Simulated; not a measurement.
Worked example: zone-centre phonon calculation of BP (F-43m, 2 atoms in the cell).

Method: PBE (plane waves, PAW).

```yaml
crystal:
  lattice:
    - [0.00000, 2.28135, 2.28135]
    - [2.28135, 0.00000, 2.28135]
    - [2.28135, 2.28135, 0.00000]
  atoms:
    - { symbol: B, position: [0.00000, 0.00000, 0.00000] }
    - { symbol: P, position: [0.25000, 0.25000, 0.25000] }
```

Reference input (self-consistent single point, DFT, PBE, plane waves, default PAW files): basis.ecutwfc = 420 eV; kpoints.mp_grid.grid = 9 9 9; hamiltonian.xc = pbe; hamiltonian.pseudopotentials = {kind: paw} (the program's default PAW files); scf.occupations.method = fermi_dirac; scf.occupations.width = 0.05 eV. This run's input differs from it in these lines:

Input:
```diff
@@ -16,7 +16,8 @@
 scf:
-  occupations: { method: fermi_dirac, width: 0.05 }
-output:
-  forces: true
-  eigenvalues: true
-  stress: true
+  occupations: { method: fixed }
+  convergence: { dr2_threshold: 1.0e-03 eV }
+phonons:
+  method: dfpt
+  dielectric: true
+  rigid_motions: translations
```

Log, with long lists cut:

```
SCF iter   1: F=—  HF=-912.445438 eV  |F-HF|=—  |Δ(HF+E_count)|=         —  Δρ=1.54e-3  dr2=5.32e-4  ethr=1.77e-3  ⟨swp⟩=5.1  Hψ=7357  notcnv=0  defer=236
all-band conjugate gradients solve this SCF's bands
preconditioner: auto → none
SCF iter   2: F=—  HF=-912.445508 eV  |F-HF|=—  |Δ(HF+E_count)|=   6.99e-5  Δρ=8.86e-4  dr2=1.89e-4  ethr=6.65e-6  ⟨swp⟩=2.5  Hψ=2761  notcnv=0  defer=248
SCF iter   3: F=—  HF=-912.445468 eV  |F-HF|=—  |Δ(HF+E_count)|=   4.01e-5  Δρ=4.09e-4  dr2=1.94e-5  ethr=2.36e-6  ⟨swp⟩=2.0  Hψ=1409  notcnv=0  defer=248
SCF iter   4: F=—  HF=-912.445490 eV  |F-HF|=—  |Δ(HF+E_count)|=   2.14e-5  Δρ=1.49e-4  dr2=6.83e-6  ethr=2.43e-7  ⟨swp⟩=2.0  Hψ=1505  notcnv=0  defer=250
iter 5 did not close the SCF: its close was put off for the readings that it lacked (scf_convergence_deferred on its scf_iter line)
SCF iter   5: F=-912.445487 eV  HF=-912.445488 eV  |F-HF|=5.39e-7  |Δ(HF+E_count)|=   1.78e-6  Δρ=4.90e-5  dr2=7.41e-7  ethr=8.54e-8  ⟨swp⟩=2.0  Hψ=1367  notcnv=0  defer=250
SCF iter   6: F=-912.445488 eV  HF=-912.445488 eV  |F-HF|=4.79e-8  |Δ(HF+E_count)|=   1.98e-7  Δρ=1.45e-5  dr2=6.55e-8  ethr=9.27e-9  ⟨swp⟩=13.0  Hψ=9066  notcnv=0
SCF 1 converged in 6 iterations: F = -912.445488 eV  dr2 = 6.55e-8
DFPT response loops at Γ: preconditioner auto → none (the input reference at scf.mixing.eps_inf says where Resta's filter doesn't serve); β = 0.50 …
── the response to a field inside a basis, on 10×10×10 k-points: an SCF that follows is theirs, and a resumed run solves both again ──
Crystal: 2 atoms, lattice volume = 23.747 Å³
Bands: 5, of which v1, the nominal top of the filled ones, is band 4 counted from 1 (3 counted from 0)
k-points: 110 of 1000 (irreducible under 6 space group operations, time reversal used)
Initial density: handed on by an earlier stage of this run
Initial wavefunctions: pseudopotential atomic-orbital guess (no wavefunctions were taken with the density)
Eigensolver: Dense (110 Hₖ)
   [... lines left out ...]
WARN: field response: ε∞ stands inside a basis, on 10×10×10 points …
Free energy (F): -912.445488 eV
Fermi energy:    9.043573 eV
   [... lines left out ...]
        795.91      1             0.6116
  optical modes at Γ + LO–TO along q̂ = [0.0000, 1.0000, 0.0000]:
      ω (cm⁻¹)  modes    IR ((D/Å)²/amu)
        792.13      2             1.2231
        795.91      1             0.6116
  optical modes at Γ + LO–TO along q̂ = [0.0000, 0.0000, 1.0000]:
      ω (cm⁻¹)  modes    IR ((D/Å)²/amu)
        792.13      2             1.2231
        795.91      1             0.6116
```

The first SCF converged in 6 iterations, to a threshold of 1e-7 eV that the program used in place of the looser one in the input. With the second SCF, for the field response, the run took 9 iterations.  The full log also holds: “iter 5 did not close the SCF: its close was put off for the readings that it lacked (scf_convergence_deferred on its scf_iter line)”.

Summary of the result:
- Free energy E − TS (on the zero of these files): -912.4455 eV
- Top of the valence band (on the code's own zero): 9.04 eV
- Gap on the k-point mesh: 1.28 eV
- Zone-centre frequencies (cm⁻¹; negative means imaginary): 0, 0, 0, 792, 792, 792
- ε∞ from the field response, solved in a basis on 10×10×10 k-points (xx, yy, zz): 9.16, 9.16, 9.16
- Born charges from the same field response (mean of the diagonal, e): B -0.46, P 0.46

The starting cell has typed, rounded lattice constants, without a prior relaxation at this level. Its lattice was rescaled by up to half a per cent. The frequencies listed for the zone centre hold no LO-TO term.
